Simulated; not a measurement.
**MoS₂ (P6₃/mmc, No. 194; start mp-1018809): properties by level of theory**

The layers are trigonal prismatic and stacked with Mo directly above Mo (2Ha). This isn't the stacking of natural 2H molybdenite, which has the same space group but Mo above S.

| level (code) | equilibrium lattice constant a (Å) | c axis length (Å) |
|---|---|---|
| LDA | 3.128 | 12.200 |
| PBE | [?] | 15.001 |
| PBE-D3(BJ) | [?] | [?] |

Fill in the missing entries.


- PBE, equilibrium lattice constant a (Å): 3.185
- PBE-D3(BJ), equilibrium lattice constant a (Å): 3.156
- PBE-D3(BJ), c axis length (Å): 12.125

Caveats: the relaxation could not lower the start's symmetry, so the cell can be a saddle point above a distorted one (LDA, PBE, PBE-D3(BJ)). The program's density-functional and Hartree–Fock values are scalar-relativistic unless marked +SOC, with PAW data made under PBE.

Plain PBE lacks long-range dispersion and barely binds the layers, so its c axis is only loosely determined.

The computed numbers hold no vibrational or temperature effects.

A start named mp-… is a Materials Project structure, which can be a computed phase never made.
